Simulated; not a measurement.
Base system: BeTe in the zinc blende structure (space group F-43m, No. 216; a = 5.664 Å).

(Cell as relaxed with PBE.)

Levels (PAW, earlier PAW set): PBE (420 eV, scalar-relativistic without spin-orbit coupling); PBEsol (420 eV, spin-orbit coupling left out).

Each level relaxes its own structure.

| base | PBE | PBEsol |
|---|---|---|
| volume per atom | 22.71 Å³ | 22.01 Å³ |
| lattice parameter a | 5.664 Å | 5.605 Å |
| band gap | 2.03 eV | 1.84 eV |

Now apply this change: every lattice vector is stretched by 2.63 %; the atoms relax in the strained cell.

| quantity | PBE | PBEsol |
|---|---|---|
| energy relative to the base (free energy F) | +23 meV/atom | (withheld) |
| shift of the gap caused by the change | +0.17 eV | (withheld) |
| band gap | 2.20 eV | (withheld) |

### Question
Predict the PBEsol column.

### Answer

- energy relative to the base (free energy F), PBEsol: +24 meV/atom
- shift of the gap caused by the change, PBEsol: +0.18 eV
- band gap, PBEsol: 2.02 eV

PBE's energy relative to the base lies 0.8 meV/atom below PBEsol's; PBE's band gap lies 0.18 eV above PBEsol's. Neither level is exact; PBEsol is the comparison here, not a measurement.

With Te present, leaving out spin-orbit coupling can change the band edges. No phonon test of stability was made.
